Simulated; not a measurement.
Input and output of a self-consistent single point for RbCrSe2 (R3m, 4 atoms in the cell) (unnamed code).

Level of theory: LDA (PW92), default PAW files made with PBE (plane waves; the unnamed code).

The change in words: 1 x 1 x 1 supercell, one Se atom moved by 0.02 angstrom along z. Reference geometry:
```xyz
4
Lattice="1.9370 1.1183 7.7830 -1.9370 1.1183 7.7830 0.0000 -2.2366 7.7830" Properties=species:S:1:pos:R:3 pbc="T T T"
Rb     0.0000     0.0000     3.8741
Cr     0.0000     0.0000    23.2965
Se     0.0000     0.0000     9.0733
Se     0.0000     0.0000    14.1832
```
Moments meant for the start (each program seeds them in its own way; μB, in the order of the atoms Rb Cr Se Se): 0.0 3.0 0.0 0.0.

Reference input (self-consistent single point, DFT, LDA (PW92), plane waves, default PAW files made with PBE): basis.ecutwfc = 420 eV; kpoints.mp_grid.grid = 6 6 6; hamiltonian.xc = lda; hamiltonian.pseudopotentials = {kind: paw} (the program's default PAW files); magnetization.spin_polarized = true; scf.occupations.method = fermi_dirac; scf.occupations.width = 0.05 eV. This run's input differs from it in these lines:

Unnamed-code input:
```diff
@@ -10,3 +10,3 @@
     - { symbol: Se, position: [0.388593, 0.388593, 0.388593] }
-    - { symbol: Se, position: [0.607443, 0.607443, 0.607443] }
+    - { symbol: Se, position: [0.608300, 0.608300, 0.608300] }
 basis:
```

Output (repeated stretches shortened):

```
SCF iter   1: F=—  HF=-17265.248722 eV  |F-HF|=—  |Δ(HF+E_count)|=         —  Δρ=3.42e-2 (↑3.42e-2 ↓3.33e-2)  dr2=1.55e1  dr2_m=1.13e-1  M=2.815 μB ∫|m|=3.174 μB  β_m=0.30  ethr=3.10e-3  ⟨swp⟩=7.0  Hψ=9570  notcnv=0
Mixer restart at iter 1: flushing history
all-band conjugate gradients solve this SCF's bands
preconditioner: auto → Kerker (q_TF=auto, 2.465 Å⁻¹)
spin=Collinear: Kerker preconditioning applied to the charge; magnetization (m = ρ↑ − ρ↓) channel mixes plain (no charge-response kernel on spin).
   [... lines left out ...]
SCF iter  12: F=—  HF=-17263.050945 eV  |F-HF|=—  |Δ(HF+E_count)|=   1.82e-7  Δρ=1.63e-6 (↑1.60e-6 ↓1.63e-6)  dr2=1.66e-8  dr2_m=1.23e-10  M=3.000 μB ∫|m|=3.552 μB  β_m=0.97  ethr=3.50e-9  ⟨swp⟩=2.2  Hψ=2939  notcnv=0  defer=102
SCF iter  13: F=-17263.050945 eV  HF=-17263.050945 eV  |F-HF|=1.07e-9  |Δ(HF+E_count)|=   8.97e-9  Δρ=5.27e-7 (↑5.27e-7 ↓3.88e-7)  dr2=1.22e-9  dr2_m=1.43e-11  M=3.000 μB ∫|m|=3.552 μB  ethr=3.02e-11  ⟨swp⟩=7.1  Hψ=9516  notcnv=0
SCF 1 converged in 13 iterations: F = -17263.050945 eV  dr2 = 1.22e-9
Magnetization: 3.0000 μB (29.0000 up, 26.0000 down)
Absolute magnetization: 3.5398 μB (∫|ρ↑−ρ↓|, with the PAW one-centre terms)
Spin contamination: 0.1099 ħ² per cell (⟨S²⟩ above its minimum at these occupations)
Per-site moments (μB) at R_I (Å): [(-0.0031128241198383564, 1.3979597483549813), (2.9120404008430003, 1.0692492410699883), (-0.09408471953616009, 1.0761227952059242), (-0.08868839449360714, 1.0692492410699883)]
Free energy (F): -17263.050945 eV
Internal energy: -17263.050938 eV  (E = F + TS)
E sigma→0 (E₀):  -17263.050942 eV
Entropy (-TS):   -0.000007 eV (-0.002 meV/atom)
Fermi energy:    8.406372 eV
--- Forces (eV/Å), atoms counted from 1 ---
  atom   1  Rb     0.00000000     0.00000000     0.03530392
   [... lines left out ...]
  atom   4  Se    -0.00000000     0.00000000     0.37184116
--- Stress (GPa, compression-positive) ---
       -4.900299       0.000000       0.000000
        0.000000      -4.900299      -0.000000
        0.000000      -0.000000      -5.370200
  P = ⅓ Tr σ = -5.0569 GPa (-50.569 kbar)
  The stress holds the Pulay correction. Without it, at fixed plane waves, as pw.x and ABINIT print it: P = -5.0909 GPa
```

The run converged in 13 iterations. Against the reference run the free energy goes down by 2.2 meV/atom, the pressure goes from -5.18 to -5.06 GPa, the largest force goes from 0.512 to 0.476 eV/Å and the size of the net moment stays at 0.75 μB/atom.

The starting cell comes from a database of computed structures (which also holds hypothetical and non-ambient phases and stackings), without a prior relaxation at this level. Its lattice was rescaled by up to half a per cent. For this run, on top of that: 1 x 1 x 1 supercell, one Se atom moved by 0.02 angstrom along z. With one magnetic atom in the cell only a parallel order is possible. With a pressure of about -5 GPa the cell is away from its equilibrium volume at this level. The unnamed code's pressure includes its estimate of the finite-basis (Pulay) stress.
